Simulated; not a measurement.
Starting geometry of a relaxation of a model of amorphous Al₂₈O₄₅Ga₂, as a machine-learned potential (CHGNet) left it. It is a model cell: composition and starting density were chosen by hand, and all elements were melted together.

```
CELL_PARAMETERS angstrom
      9.37639     0.00000     0.00000
      0.00000     9.37639     0.00000
      0.00000     0.00000     9.37639
ATOMIC_POSITIONS crystal
  Al 0.54880 0.30828 0.33257
  Al 0.24207 0.27180 0.21870
  Al 0.95588 0.34675 0.14206
  Al 0.27866 0.11949 0.92367
  Al 0.97579 0.21521 0.41300
  Al 0.15068 0.06070 0.58169
  Al 0.64032 0.83750 0.63197
  Al 0.40886 0.02715 0.41831
  Al 0.37994 0.84976 0.10954
  Al 0.91683 0.64906 0.15641
  Al 0.76139 0.06759 0.23412
  Al 0.71435 0.60894 0.87981
  Al 0.61466 0.79392 0.31593
  Al 0.11881 0.96138 0.21022
  Al 0.21971 0.75703 0.42293
  Al 0.47017 0.41964 0.81402
  Al 0.77778 0.87328 0.93742
  Al 0.80740 0.37878 0.63590
  Al 0.90040 0.85067 0.41627
  Al 0.78744 0.49622 0.37954
  Al 0.46293 0.57160 0.52297
  Al 0.12648 0.41239 0.93449
  Al 0.11565 0.89340 0.87581
  Al 0.58698 0.10796 0.02334
  Al 0.95219 0.67074 0.64315
  Al 0.26010 0.63714 0.81564
  Al 0.13636 0.43877 0.55684
  Al 0.87798 0.15669 0.84812
  O  0.90092 0.22621 0.68050
  O  0.46605 0.20329 0.46236
  O  0.92407 0.15826 0.22296
  O  0.08956 0.73512 0.76837
  O  0.40152 0.38047 0.22501
  O  0.82268 0.80659 0.59683
  O  0.21646 0.26664 0.02951
  O  0.92321 0.96851 0.86804
  O  0.08414 0.34724 0.29294
  O  0.27393 0.57081 0.47179
  O  0.82536 0.46866 0.19792
  O  0.61436 0.36318 0.68084
  O  0.96852 0.84036 0.22093
  O  0.40607 0.23630 0.81460
  O  0.81921 0.70244 0.00515
  O  0.82545 0.54549 0.74456
  O  0.14825 0.47082 0.74878
  O  0.28847 0.78383 0.93746
  O  0.48430 0.93167 0.27489
  O  0.54349 0.99509 0.60924
  O  0.23970 0.80704 0.24132
  O  0.68233 0.13925 0.86202
  O  0.73640 0.94459 0.36962
  O  0.70824 0.97007 0.07942
  O  0.27559 0.92390 0.51217
  O  0.18656 0.04085 0.76764
  O  0.64908 0.78612 0.81872
  O  0.54434 0.73959 0.49443
  O  0.59159 0.48440 0.95104
  O  0.42189 0.57568 0.70914
  O  0.78539 0.68548 0.32998
  O  0.95455 0.29354 0.95640
  O  0.00225 0.02590 0.46128
  O  0.24699 0.09547 0.28787
  O  0.04675 0.74166 0.48282
  O  0.04968 0.52652 0.06889
  O  0.42319 0.02202 0.00971
  O  0.14249 0.24931 0.53411
  O  0.32011 0.49825 0.94480
  O  0.58918 0.47871 0.41092
  O  0.94819 0.49837 0.52693
  O  0.14924 0.99929 0.03027
  O  0.79507 0.30681 0.43936
  O  0.62568 0.20151 0.19069
  O  0.50830 0.70105 0.15847
  Ga 0.45078 0.52515 0.09573
  Ga 0.55307 0.17220 0.68406
```

The numbers are results of PBE, scalar-relativistic without spin-orbit coupling (plane waves to 420 eV, PAW), not measurements. Sampling: the zone centre alone; Fermi-Dirac width 0.02 eV; no spin polarisation. The cell may change its volume and shape.

Cut-offs for bonds: Al-Al 2.66 Å, Al-O 2.30 Å, Al-Ga 2.67 Å, O-O 1.58 Å, O-Ga 2.26 Å, Ga-Ga 2.68 Å. Two cations that share two anions don't count as bonded, nor two that share one unless they lie closer than Al-Al 2.59 Å, Al-Ga 2.60 Å, Ga-Ga 2.61 Å.

Question: What does the relaxation do?

Answer: The energy falls by 13 meV/atom in 26 steps, and the largest force component goes from 0.46 to 0.016 eV/Å. The calculation finished and met its thresholds. The volume changes by +4.2 %, to 858.7 Å³ (the energy change holds a step of up to some meV/atom where a fresh plane-wave basis is taken at the new cell). Stress components of up to 0.0 GPa stay. Mean coordination at one set of cut-offs (metal atoms count anions alone where O, N, F or Cl are present): Al 4.57 to 4.46, O 3.04 to 2.98, Ga 4.50 to 4.50.

Question: Which 6 atoms move most, and how (Å, apart from the cell's own change and a common shift)?

Answer: 
```csv
atom,dx,dy,dz
O46,0.68,-0.53,0.38
Al8,-0.36,0.09,-0.40
O70,0.13,-0.42,-0.26
Al23,-0.35,0.19,-0.28
Al1,-0.46,0.07,-0.16
O69,0.35,0.03,0.30
```
